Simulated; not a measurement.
PbI2 (R-3m, No. 166) was calculated with r²SCAN (PAW).

Numerical settings: plane-wave cutoff 560 eV, 10×10×10 k mesh, Fermi–Dirac smearing 0.01 eV, scalar-relativistic PAW data made under PBE.

Cell (relaxed at this level):

```xyz
3
Lattice="2.3150 1.3366 7.3416 -2.3150 1.3366 7.3416 0.0000 -2.6732 7.3416" Properties=species:S:1:pos:R:3 pbc="T T T"
Pb     0.0000     0.0000     0.0000
I      0.0000     0.0000     5.4818
I      0.0000     0.0000    16.5431
```

Question: Estimate the band gap and Γ–Γ gap that the calculation returns.

Answer: 
- band gap: 2.78 eV (on the SCF k mesh)
- Γ–Γ gap: 3.57 eV

Note: for a layered or molecular solid the relaxed cell lies over 5 % above the published volume, where the minimum can be shallow; the cell comes from a level without a dispersion term, which matters for the spacing of layers, chains or molecules; the volume lies 9 % above that of the published cell.

Spin–orbit coupling is not included; with these elements it can move the gap by several tenths of an eV or more.

Static lattice: no zero-point or thermal effects.

The result took very roughly 4 core-minutes.
